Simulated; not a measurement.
Levels about the gap of amorphous Zr₂₀O₄₀H₂ (62 atoms in a cell of 786 Å³, 5.21 g/cm³; zone centre alone, so wide bands show as single levels with stretches between that a denser mesh fills), at the geometry that PBE relaxed, where it gives 2.3 GPa on a denser mesh. The participation number counts the atoms over which a state spreads; weights are charges in smoothed Voronoi cells. The levels come from a single point, so bond lengths are those of that geometry. Method of the levels: r2SCAN, scalar-relativistic without spin-orbit coupling. Sampling: the zone centre alone; Fermi-Dirac width 0.01 eV; collinear spin, started from moments on atoms (the moments died out). The usual formal charges leave 2 electrons over, so the level spacing at the Fermi energy parts defect or band states and needn't be the band gap.

A CHGNet melt-quench gave the starting glass, which DFT then relaxed. O atoms were pushed apart under 1.9 Å during the dynamics, to hinder bonds among them. The hot cell started wider than the set density and was brought back towards it in steps. It is the lowest in DFT energy of 2 quenches. It is a model cell: composition and starting density were chosen by hand, and all elements were melted together. No dispersion term was used. Its density started from a set value of 5.24 and ended at 5.21 g/cm³. Cooling (nominally 630 K/ps over its main leg) ran many orders faster than in experiment, which tends to leave more defects and strain. A cell of this size samples the disorder only roughly. The volume was free in the relaxation, at fixed shape. Stress components on the final sampling reach 5.2 GPa. On a 2×2×2 Γ-centred mesh force components of up to 0.15 eV/Å stay, since the relaxation ran on the zone centre alone. Cycles of charging lowered its energy after that relaxation.

```
E - E(highest filled), eV  filling  spin  participation number        largest on  weight O  weight Zr  weight H
-------------------------  -------  ----  --------------------  ----------------  --------  ---------  --------
-3.16                       filled    dn                  23.6   O, 4 neighbours      0.93       0.05      0.01
-3.02                       filled    up                  15.7   O, 3 neighbours      0.94       0.05      0.01
-3.02                       filled    dn                  15.7   O, 3 neighbours      0.94       0.05      0.01
-2.96                       filled    up                   6.1   O, 2 neighbours      0.91       0.05      0.03
-2.96                       filled    dn                   6.1   O, 2 neighbours      0.91       0.05      0.03
0.00                        filled    up                  10.0  Zr, 7 neighbours      0.35       0.65      0.00
0.00                        filled    dn                  10.0  Zr, 7 neighbours      0.35       0.65      0.00
1.12                         empty    up                  23.3  Zr, 7 neighbours      0.33       0.66      0.01
1.12                         empty    dn                  23.3  Zr, 7 neighbours      0.33       0.66      0.01
1.23                         empty    dn                  23.6  Zr, 5 neighbours      0.35       0.64      0.01
1.23                         empty    up                  23.6  Zr, 5 neighbours      0.35       0.64      0.01
1.33                         empty    up                  18.4  Zr, 6 neighbours      0.33       0.66      0.00
1.33                         empty    dn                  18.4  Zr, 6 neighbours      0.33       0.66      0.00
1.50                         empty    up                  25.2  Zr, 7 neighbours      0.36       0.63      0.01
```

Most localised among these is the filled level at -2.96 eV, on a O atom, which has 2 neighbours (Zr 1.90 Å, Zr 2.35 Å).
